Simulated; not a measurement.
Base system: Ti$_{3}$Al (space group P6_3/mmc, No. 194; a = 5.7556 Å, c = 4.6550 Å). Axes: x lies along a and z along c of the hexagonal cell.

(Cell as relaxed with PBE.)

Levels (PAW): PBE (420 eV, no spin-orbit coupling); r2SCAN (500 eV, no spin-orbit coupling).

Each level relaxes its own structure.

| base | PBE | r2SCAN |
|---|---|---|
| volume per atom | 16.69 Å³ | 16.56 Å³ |
| lattice parameter a | 575.6 pm | 574.7 pm |
| band gap | zero | zero |

The change: uniaxial strain ε_xx = −2.67 %, all other strain components held at zero, atoms relaxed at fixed cell.

```tsv
quantity	PBE	r2SCAN
energy relative to the base (free energy F)	+7.4 meV/atom	+7.8 meV/atom
pressure (mean of the normal stresses, compression positive)	3.2 GPa	3.4 GPa
largest internal atomic displacement	0.036 Å	0.037 Å
shortest interatomic distance	277.1 pm	276.1 pm
```

PBE's energy relative to the base lies 0.4 meV/atom below r2SCAN's; PBE's pressure lies 0.2 GPa below r2SCAN's; PBE's shortest interatomic distance lies 1.0 pm above r2SCAN's (0.4 %). Neither level is exact; r2SCAN is the comparison here, not a measurement.

Whether these cells are dynamically stable was not tested. The final runs are not spin-polarised.
